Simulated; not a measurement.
Base system: PdF₂ in the rutile structure (space group P4_2/mnm, No. 136).

```xyz
6
Lattice="4.8106 0.0000 0.0000 0.0000 4.8106 0.0000 0.0000 0.0000 3.4713" Properties=species:S:1:pos:R:3 pbc="T T T"
Pd     2.4053     2.4053     1.7357
Pd     0.0000     0.0000     0.0000
F      3.3449     3.3449     0.0000
F      1.4657     1.4657     0.0000
F      3.8709     0.9396     1.7357
F      0.9396     3.8709     1.7357
```

Level of theory: PBEsol, PAW, cutoff 420 eV, without spin-orbit coupling.

For the base:

| Quantity | Value |
|---|---|
| Band gap | zero |
| Pressure | 0.0 GPa |

It is then changed as follows: every lattice vector is shortened by 1.60 %; the atoms relax in the strained cell.

Q: Estimate the effect on the band gap, pressure and energy relative to the base.

A: The band gap remains zero; the pressure (mean of the normal stresses, compression positive) goes from zero to 6.4 GPa; the energy increases by 12 meV/atom.

No phonon test of stability was made. Seeded moments were not kept for the base. No Hubbard U is applied, and correlation can decide whether such a compound is a metal. The final runs are not spin-polarised.
